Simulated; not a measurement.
**PtSe2: stress against strain**

PtSe2 (1T layered, P-3m1, 18.701 Å³/atom at rest, c along z) under an equal strain ε in the (0001) plane with the normal axis free, as in a coherent film. PBEsol-D3(BJ) in a plane-wave DFT program (PAW, default set), 420 eV, 18×18×13 Γ-centred mesh, Fermi-Dirac smearing 0.10 eV; ions are relaxed within the symmetry of each cell. Stress is positive for a compressed cell.

Here s stands for strain and y for stress xx.

```csv
strain (%),stress xx (GPa)
-3.00,?
-1.50,3.29
-1.00,2.19
-0.50,1.09
0.00,0.00
0.50,-1.07
1.00,-2.13
1.50,-3.16
```

**Question.** Using a straight line, estimate the missing y at s = -3.00 from the other rows, showing the fit.

**Answer.** Means: s 0, y 0.030. About the means, the sum of products is -15.075 and the sum of squares of s is 7.0000; the slope is their ratio. Least squares gives y = 0.030 - 2.1536·s. Residuals (row less fit): 0.030, 0.006, -0.017, -0.030, -0.023, -0.006, 0.040; standard error 0.029 (degrees of freedom: 5). The slope gives the biaxial elastic modulus of this plane = 215 ± 1.1 GPa. At the withheld row, y = 0.030 - 2.1536 × (-3.0) = 6.491 GPa. The calculation gives 6.64 GPa, 0.149 GPa above the prediction (1.5 % of the range of y in the table). The row lies outside the fitted rows, so this is an extrapolation. From the scatter of the fitted rows alone, a prediction at this place has a standard error of 0.046 GPa, so the miss is 3.2 times that.

One order more, fitted to all 13 runs of the series, follows each within 0.03, so the miss is the next term of a smooth law. This level leaves no gap over 0.05 eV at strain -3.00, -1.50, -1.00, -0.50, 0.00, 0.50, 1.00, 1.50, where the mesh may be coarse. Rows are the converged runs of the series near zero and its far end; series whose fitted rows scatter by over a few per cent of the range, as at a crossing or softening among them, aren't shown in this form. Most that stay on the fit to the last digits aren't either.
